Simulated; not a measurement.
**Pt, point defects**

The parent structure is a 12-atom supercell of Pt in the fcc (Cu type) structure (space group Fm-3m, No. 225; a = 3.970 Å) at its relaxed geometry.

One neutral defect a cell, atoms relaxed at fixed cell.

All numbers come from Kohn–Sham DFT with the PBE functional, run with PAW and 420 eV plane waves, no spin-orbit coupling, earlier PAW set.

```tsv
variant	largest displacement of a host atom from its site in the perfect cell	pressure
perfect supercell	–	-0.1 GPa
Pt interstitial (started 1.72 Å from the nearest host atom), symmetric start	1.09 Å	53.4 GPa
H interstitial (started 1.72 Å from the nearest host atom), symmetric start	0.12 Å	5.5 GPa
Pt vacancy	0.07 Å	-7.5 GPa
Sn on a Pt site	0.02 Å	5.4 GPa
Pt interstitial (started 1.99 Å from the nearest host atom), symmetric start	0.34 Å	54.6 GPa
```

In so small a cell the defect repeats every few ångströms: this is an ordered compound, not a dilute defect. Defects with a symmetric start kept the site's symmetry and may sit on a saddle; the others started slightly shaken. The final runs are not spin-polarised. Pt lies near a magnetic instability that expansion can trigger; it was not tested.
